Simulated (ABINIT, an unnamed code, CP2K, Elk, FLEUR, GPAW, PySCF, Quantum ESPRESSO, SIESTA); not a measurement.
Code comparison for AlN (F-43m, 2 atoms in the cell)

Self-consistent single point.

```xyz
2
Lattice="0.0000 2.1840 2.1840 2.1840 0.0000 2.1840 2.1840 2.1840 0.0000" Properties=species:S:1:pos:R:3 pbc="T T T"
Al     0.0000     0.0000     0.0000
N      3.2760     3.2760     3.2760
```

Shared settings, as the unnamed code writes them: kpoints.mp_grid.grid = 7 7 7; scf.occupations.method = fixed. Potentials and cutoffs stand in the table.

```
code                                                                                                                                      model  gap on the mesh (eV)           cutoff
----------------  -----------------------------------------------------------------------------------------------------------------------------  --------------------  ---------------
unnamed                                                                                                         PBEsol, PAW files made with PBE                 3.497           420 eV
ABINIT                                                           PBEsol, norm-conserving pseudopotentials (PseudoDojo nc-sr-04 PBEsol standard)                 3.492          1143 eV
SIESTA            GGA PBEsol, numerical atomic orbitals DZP, PseudoDojo PBEsol standard norm-conserving potentials (rewritten from UPF to PSML)                 3.494      grid 350 Ry
Quantum ESPRESSO                                                                            PBEsol, SSSP 1.1.2 precision (PBE) pseudopotentials                 3.496            75 Ry
CP2K                                                                 PBEsol, GPW, DZVP-MOLOPT-SR-GTH basis, GTH-PBE potentials (GTH_POTENTIALS)                 3.484      grid 400 Ry
Elk                                                             PBEsol, all-electron FP-LAPW, Elk's shipped species files, default APW+lo basis                 3.469          default
FLEUR                                                                           PBEsol, all-electron FLAPW (FLEUR), scalar-relativistic valence                 3.504  Kmax 4.5 1/bohr
GPAW                                                                                      PBEsol, GPAW PAW datasets PBEsol (made by gpaw-setup)                 3.485           950 eV
PySCF                               PBESOL, Gaussian basis gth-dzvp-molopt-sr, GTH pseudopotentials gth-pbe, FFT density fitting with multigrid                 3.484      grid 150 Ha
```

Gaps are read on the mesh. This is the zincblende phase, whose conduction-band minimum lies at X. The Γ-centred 7 × 7 × 7 mesh doesn't hold X, so all these values lie above the true indirect gap at this level.

The spread over the programs that give each value: gap on the mesh within 0.035 eV.

SIESTA, CP2K and PySCF use small atom-centred bases, whose incompleteness enters pressures, forces and empty levels differently from a plane-wave cutoff. Elk and FLEUR treat all electrons, but the usual bases taken here (sphere radii, linearisation, local orbitals, empty states) were not tested for convergence, so the values are no reference for the others. In the pressure, SIESTA (by 2.16) and CP2K (by 2.57) lie more than 1 GPa from the median of the plane-wave programs.

The starting cell comes from a database of computed structures (which also holds hypothetical and non-ambient phases and stackings), without a prior relaxation at this level.

Keys are those of the unnamed code.
